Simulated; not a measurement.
Start of a relaxation of a free triangular strip chain of K atoms:

```yaml
crystal:
  lattice:
    - [15.00000, 0.00000, 0.00000]
    - [0.00000, 11.00000, 0.00000]
    - [0.00000, 0.00000, 4.53600]
  atoms:
    - { symbol: K, position: [0.37400, 0.50000, 0.00000] }
    - { symbol: K, position: [0.62600, 0.50000, 0.50000] }
```

Level of theory: PBE (plane waves to 420 eV, PAW). Mesh 1×1×68. No spin polarisation, so a magnetic state wasn't tested. One-dimensional cell, images about 11 Å apart. A hypothetical model. Fermi–Dirac width 0.02 eV. Atoms and the period are free.

**Question.** What does it relax into, and how much energy is released?

**Answer.** The free energy falls by 0.005 eV a period.

```yaml
crystal:
  lattice:
    - [15.00000, 0.00000, 0.00000]
    - [0.00000, 11.00000, 0.00000]
    - [0.00000, 0.00000, 4.42277]
  atoms:
    - { symbol: K, position: [0.36712, 0.50000, 0.00000] }
    - { symbol: K, position: [0.63288, 0.50000, 0.50000] }
```
